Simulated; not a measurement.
Start of a relaxation of bcc Mo (1 1 0) on Si0.75Ge0.25, ordered (0 0 1), B on 4 of 4 substrate sites at each interface (film strained to the substrate, started from cuts of the bulks and a machine-learned relaxation; slabs Ge10Si26B8 and Mo45, which can lie off the formulas), prepared with a machine-learned potential:

```xyz
89
Lattice="7.8244 0.0000 -0.0102 0.0003 7.8244 -0.0480 -1.9924 -2.1257 24.9156" Properties=species:S:1:pos:R:3 pbc="T T T"
Ge     3.9970     3.8928     4.5056
Ge     0.3115    -0.0286     4.6719
Si     4.0055    -0.0228     4.6883
Si     0.2320     3.8757     4.4999
B      4.1214     1.1782     1.0693
B     -0.0753     6.0648     0.9246
B      4.4585     5.6697     0.9096
B     -0.2336     1.9364     0.9516
Ge     5.8169     1.8546     2.0781
Ge     2.1676     5.8293     1.5064
Si     1.9900     1.7890     1.5249
Si     6.1002     5.9638     2.0728
Si     6.0357    -0.0381     3.5434
Si     2.0683     3.7704     2.9579
Si     2.2013    -0.0258     3.1163
Si     6.0607     3.9389     3.2282
Ge     4.1645     3.6328    10.2463
Ge     0.1705     0.1001    10.1621
Si     4.0970    -0.1419     9.9957
Si     0.1993     4.0437    10.1892
Si     4.0247     1.9545     5.9806
Si     0.1929     5.7705     5.9495
Si     4.0919     5.8409     5.9556
Si     0.2445     2.0076     5.9737
Ge     6.0608     1.9862     7.3217
Ge     2.1457     5.7948     7.3773
Si     2.1327     1.9762     7.4020
Si     6.0606     5.8358     7.3161
Si     6.0566    -0.0182     8.6924
Si     2.1411     3.8603     8.8447
Si     2.1213     0.0111     8.7282
Si     6.1137     3.9432     8.7612
Si     3.9062     1.4245    11.7390
Si     0.3062     6.0123    11.6084
Si     4.3455     5.7713    11.3342
Si    -0.0188     2.1343    11.5526
Ge     5.7598     2.7424    12.9386
Ge     2.4406     5.6543    12.9315
Si     1.8281     1.7525    12.9352
Si     6.1672     6.5787    12.8174
B      4.9687     0.4767    13.2498
B      2.4436     3.5443    13.7485
B      3.1599     0.1382    13.2573
B      5.6177     4.8316    13.7141
Mo    -1.1800     3.3802    15.2679
Mo     4.0198     4.2489    15.0973
Mo    -1.2238     0.7429    14.8173
Mo     3.8818     1.7110    14.7343
Mo    -1.0384     5.9998    15.2684
Mo     1.2920     2.4392    15.3449
Mo     4.2073    -1.0337    14.8396
Mo     1.5181    -0.1526    14.8183
Mo     1.4256     5.0618    15.2355
Mo     5.3313     5.1640    17.4558
Mo     2.7759     6.0170    17.3208
Mo     5.2812     2.4874    17.3349
Mo     2.7467     3.3469    17.4763
Mo     5.3164    -0.0428    17.2713
Mo     0.1139     4.2511    17.5488
Mo     2.7633     0.7234    17.2808
Mo     0.0576     1.5726    17.4296
Mo     0.1858    -0.9003    17.4243
Mo     4.0262    -0.9308    19.7343
Mo     1.4754    -0.0929    19.7371
Mo     4.0480     4.2782    19.7314
Mo     1.4424     5.1633    19.7057
Mo     4.0394     1.6368    19.7282
Mo    -1.1914     6.0370    19.7033
Mo     1.4459     2.4968    19.7105
Mo    -1.2234     3.3992    19.7491
Mo    -1.2150     0.7805    19.7168
Mo     2.8516     0.8578    22.1312
Mo     0.1369     1.6398    21.8695
Mo     2.7196    -1.7698    22.1109
Mo     0.1206    -0.9865    22.0877
Mo     2.7039     3.4841    21.9997
Mo     5.3551    -0.1416    22.0552
Mo     0.1270     4.3212    22.0150
Mo     5.3342     5.1494    22.0785
Mo     5.2325     2.4909    22.1175
Mo     1.5089     2.5595    24.1754
Mo    -1.0479     3.2497    24.0726
Mo     1.3335     0.0872    24.2353
Mo    -1.1913     0.7287    24.1997
Mo     1.4206     5.2366    24.5521
Mo     4.2324     1.8534    25.2607
Mo    -1.2575    -1.9420    24.6994
Mo     3.9339    -0.8587    24.4508
Mo     4.0477     4.3103    24.3669
```

The numbers are results of PBE (plane waves to 420 eV, PAW), not measurements. No spin–orbit coupling; the runs are not spin-polarised. Its k-point mesh 4×4×1, Fermi–Dirac width 0.05 eV.

Held fixed: cell quantities a, b, gamma; free forces relaxed under 0.04 eV/Å.

Q: What does it relax into, and how much energy is released?

A: The energy falls by 4.203 eV, and the end has space group P1.

```xyz
89
Lattice="7.8243 -0.0001 -0.0468 0.0004 7.8245 -0.0146 -2.1089 -2.0193 24.9464" Properties=species:S:1:pos:R:3 pbc="T T T"
Ge     3.9969     3.8767     4.4954
Ge     0.2692    -0.1136     4.7057
Si     3.9232    -0.0238     4.6387
Si     0.1797     3.7598     4.6365
B      4.4483     0.8949     0.8268
B     -0.0414     6.4208     0.9327
B      4.6886     5.5261     0.8010
B     -0.1822     1.8803     0.8700
Ge     5.9667     1.7429     2.0409
Ge     2.0418     5.7497     1.6346
Si     1.8692     1.8936     1.5556
Si     6.2070     5.9149     2.0578
Si     5.9795    -0.1114     3.5424
Si     2.0111     3.7601     3.0981
Si     2.1050    -0.0276     3.0408
Si     6.0542     3.8526     3.2301
Ge     4.0676     3.7137    10.3205
Ge     0.2082     0.0392     9.9324
Si     4.1595    -0.3137    10.1994
Si     0.0676     4.0180    10.1254
Si     3.9881     1.9466     5.9586
Si     0.1426     5.6897     6.0287
Si     4.0098     5.8210     5.9280
Si     0.2318     1.8745     6.0844
Ge     5.9853     1.8818     7.3179
Ge     2.1269     5.7494     7.4047
Si     2.1631     1.9381     7.4635
Si     5.9611     5.7583     7.2885
Si     5.9722    -0.1249     8.6639
Si     2.0924     3.8533     8.8886
Si     2.2715    -0.0666     8.7391
Si     5.9557     3.8519     8.7365
Si     4.0221     1.5338    11.6799
Si     0.0600     6.0534    11.4342
Si     4.1761     5.6268    11.8295
Si     0.1161     1.9975    11.3178
Ge     6.1495     2.3629    12.8626
Ge     2.0144     5.8941    12.8753
Si     1.8311     1.9997    12.9147
Si     6.2376     6.8788    12.9388
B      4.8763     0.5889    13.4280
B      2.3174     3.7630    13.7881
B      3.1604     0.5269    13.4562
B      5.2181     5.2588    13.6818
Mo    -1.3568     3.5170    15.1901
Mo     3.9292     4.3753    15.2471
Mo    -1.3290     0.8597    15.1471
Mo     3.8997     1.8214    15.2198
Mo    -1.2269     6.0638    15.3161
Mo     1.2033     2.6715    15.3461
Mo     3.9787    -0.8733    15.1783
Mo     1.4347     0.0702    14.9509
Mo     1.3242     5.2536    15.2857
Mo     5.2377     5.2588    17.4994
Mo     2.6236     6.1237    17.4408
Mo     5.2340     2.6449    17.4454
Mo     2.6110     3.5056    17.5309
Mo     5.2191     0.0436    17.4241
Mo     0.0031     4.3769    17.5482
Mo     2.6171     0.8928    17.4093
Mo    -0.0105     1.7494    17.4829
Mo     0.0390    -0.8139    17.5149
Mo     3.9214    -0.8251    19.7417
Mo     1.3384     0.0200    19.7498
Mo     3.9367     4.3900    19.7443
Mo     1.3256     5.2503    19.7787
Mo     3.9382     1.7679    19.7528
Mo    -1.2843     6.1383    19.7657
Mo     1.3402     2.6233    19.7536
Mo    -1.2875     3.5234    19.7622
Mo    -1.2791     0.9163    19.7742
Mo     2.6711     0.9084    22.0749
Mo     0.0448     1.7735    21.9717
Mo     2.6433    -1.7070    22.0697
Mo     0.0489    -0.8220    22.0456
Mo     2.6385     3.5233    22.0498
Mo     5.2607     0.0374    22.0066
Mo     0.0410     4.3782    21.9956
Mo     5.2561     5.2715    22.0238
Mo     5.2120     2.6556    22.0237
Mo     1.3346     2.6333    24.2941
Mo    -1.1758     3.5098    24.1919
Mo     1.2197     0.0617    24.2867
Mo    -1.2742     0.9403    24.2432
Mo     1.3774     5.2602    24.3659
Mo     3.9508     1.7950    24.3134
Mo    -1.2658    -1.7202    24.3285
Mo     3.9530    -0.7887    24.3130
Mo     3.9967     4.3793    24.3501
```
